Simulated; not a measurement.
Subject: the formation energy of AgHO (P4/nmm) from the elements. Reaction: Ag (fcc) + 1/2 H2 (gas) + 1/2 O2 (gas) → AgHO (P4/nmm). A negative value means that the right-hand side lies lower. The value is per atom of the solid.

AgHO (P4/nmm), 6 atoms in the cell; this is a structure built by hand that this text hasn't matched to a measured one; metallic (partly filled levels) with PBE, k-point mesh 10×10×8 on the run's own vectors.
```yaml
crystal:
  lattice:
    - [4.71553, 0.00000, 0.00000]
    - [0.00000, 4.71553, 0.00000]
    - [0.00000, 0.00000, 2.91802]
  atoms:
    - { symbol: O, position: [0.00000, 0.50000, 0.16829] }
    - { symbol: O, position: [0.50000, 0.00000, 0.83171] }
    - { symbol: H, position: [0.00000, 0.50000, 0.50414] }
    - { symbol: H, position: [0.50000, 0.00000, 0.49586] }
    - { symbol: Ag, position: [0.00000, 0.00000, 0.00000] }
    - { symbol: Ag, position: [0.50000, 0.50000, 0.00000] }
```

Ag (fcc, Fm-3m), 1 atom in the cell, k-point mesh 26×26×26 on the run's own vectors. Conventional cell: a = 4.0728 Å, b = 4.0728 Å, c = 4.0728 Å, α = 90.00°, β = 90.00°, γ = 90.00°.

An isolated H2 molecule (singlet) in a box of 11 × 11 × 13 Å.

An isolated O2 molecule (triplet) in a box of 11 × 11 × 13 Å.

Computed with an electronic-structure code (plane waves, PAW), the program's default PAW set, cutoff 420 eV, 500 eV for r2SCAN. The structures are at rest with PBE+D3(BJ); other levels are single points on them. HSE06 runs on coarser k-point meshes, mended by the PBE difference between the two meshes. Some cells are metallic or hold partly filled levels, where a hybrid on a coarse mesh is less sure. Neutral cells; Fermi-Dirac smearing of at most 0.10 eV in the solids, energies taken to zero width. The lattices are those relaxed with PBE+D3(BJ), so at other levels the solids can be strained, which adds to the spread. A dispersion term (D3(BJ), or D4 for r2SCAN) was computed beside these levels and is taken off wherever the name lacks it. No zero-point or thermal terms. No structure search was made; lower ones may exist. The state moves with the level: AgHO (P4/nmm) is free of partly filled levels with HSE06 but metallic or partly filled with PBE.

**Question.** What value does PBE give?

**Answer.** -0.44 eV/atom, for Ag (fcc) + 1/2 H2 (gas) + 1/2 O2 (gas) → AgHO (P4/nmm).

**Question.** What do the other levels give, and how wide is the spread?

**Answer.** 
```tsv
Method	value (eV/atom)	less PBE
PBE+D3(BJ)	-0.44	0.00
r2SCAN+D4	-0.54	-0.10
HSE06	-0.47	-0.03
```

The levels shown span 0.10 eV/atom, from r2SCAN+D4 (-0.54) to PBE (-0.44).

The program is an electronic-structure code.
